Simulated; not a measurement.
## ScCuO2: response to strain

Consider ScCuO$_{2}$ (space group P6_3/mmc, No. 194; a = 3.203 Å, c = 11.284 Å). Axes: x lies along a and z along c of the hexagonal cell.

Strains are applied to the cell and any free atomic positions relax.

All numbers come from PBEsol (PAW; 420 eV plane waves; scalar-relativistic without spin-orbit coupling).

Notes on the quantities. energy relative to the base: free energy F.

```tsv
case	shortest interatomic distance	width of the top valence band	energy relative to the base
base	1.811 Å	0.60 eV	0 meV/atom
uniaxial strain ε_zz = −3.00 %	1.774 Å	0.58 eV	+14 meV/atom
uniaxial strain ε_zz = −2.25 %	1.783 Å	0.59 eV	+8.0 meV/atom
uniaxial strain ε_zz = −0.75 %	1.802 Å	0.60 eV	+0.9 meV/atom
```

The levels and masses belong to the bands next to the band gap. Stability against distortions was not tested. No Hubbard U is applied. All final runs are without spin polarisation.
